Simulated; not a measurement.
Ru with two functionals, uniaxial strain ε_yy = −0.62 %

Base system: Ru in the hcp (Mg type) structure (space group P6_3/mmc, No. 194; a = 2.722 Å, c = 4.294 Å; relaxed with 0.1 eV smearing). Axes: x lies along a and z along c of the hexagonal cell.

(Cell as relaxed with PBE.)

Levels (PAW, earlier PAW set): PBE (420 eV, scalar-relativistic without spin-orbit coupling); r2SCAN (500 eV, no spin-orbit coupling).

Each level relaxes its own structure.

| base | PBE | r2SCAN |
|---|---|---|
| volume per atom | 13.77 Å³ | 13.52 Å³ |
| lattice parameter a | 2.722 Å | 2.706 Å |
| band gap | zero | zero |

Now apply this change: the cell is compressed by 0.62 % along y with no lateral relaxation; the atoms relax in the strained cell.

| quantity | PBE | r2SCAN |
|---|---|---|
| pressure (mean of the normal stresses, compression positive) | 1.9 GPa | … |
| shortest interatomic distance | 2.656 Å | … |

Given the PBE results, estimate those of r2SCAN.


- pressure (mean of the normal stresses, compression positive), r2SCAN: 2.1 GPa
- shortest interatomic distance, r2SCAN: 2.639 Å

PBE's pressure lies 0.2 GPa below r2SCAN's; PBE's shortest interatomic distance lies 0.017 Å above r2SCAN's (0.6 %). Neither level is exact; r2SCAN is the comparison here, not a measurement.

Stability against distortions was not tested. The final runs are not spin-polarised.
